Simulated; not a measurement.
A structure of Ge 6H (hchhhc) (a stacking that need not occur in nature) off equilibrium:

```yaml
crystal:
  lattice:
    - [4.07294, 0.00000, 0.00000]
    - [-2.03647, 3.52727, 0.00000]
    - [0.00000, 0.00000, 19.95323]
  atoms:
    - { symbol: Ge, position: [0.00000, 0.00000, 0.00000] }
    - { symbol: Ge, position: [0.00000, 0.00000, 0.12500] }
    - { symbol: Ge, position: [0.66667, 0.33333, 0.16667] }
    - { symbol: Ge, position: [0.66667, 0.33333, 0.29167] }
    - { symbol: Ge, position: [0.33333, 0.66667, 0.33333] }
    - { symbol: Ge, position: [0.33333, 0.66667, 0.45833] }
    - { symbol: Ge, position: [0.66667, 0.33333, 0.50000] }
    - { symbol: Ge, position: [0.66667, 0.33333, 0.62500] }
    - { symbol: Ge, position: [0.33333, 0.66667, 0.66667] }
    - { symbol: Ge, position: [0.33333, 0.66667, 0.79167] }
    - { symbol: Ge, position: [0.66667, 0.33333, 0.83333] }
    - { symbol: Ge, position: [0.66667, 0.33333, 0.95833] }
```

The numbers are results of PBE (plane waves to 420 eV, PAW), not measurements. No spin–orbit coupling. Its k-point mesh 12×12×2, Fermi–Dirac width 0.01 eV.

What forces act on the atoms (eV/Å, in the order given), and what is the pressure?


```
atom     Fx     Fy      Fz
----  -----  -----  ------
Ge1   0.000  0.000  -0.107
Ge2   0.000  0.000   0.107
Ge3   0.000  0.000   0.066
Ge4   0.000  0.000  -0.063
Ge5   0.000  0.000  -0.092
Ge6   0.000  0.000   0.062
Ge7   0.000  0.000  -0.036
Ge8   0.000  0.000   0.036
Ge9   0.000  0.000  -0.062
Ge10  0.000  0.000   0.092
Ge11  0.000  0.000   0.063
Ge12  0.000  0.000  -0.066
```

Pressure: -0.05 GPa.
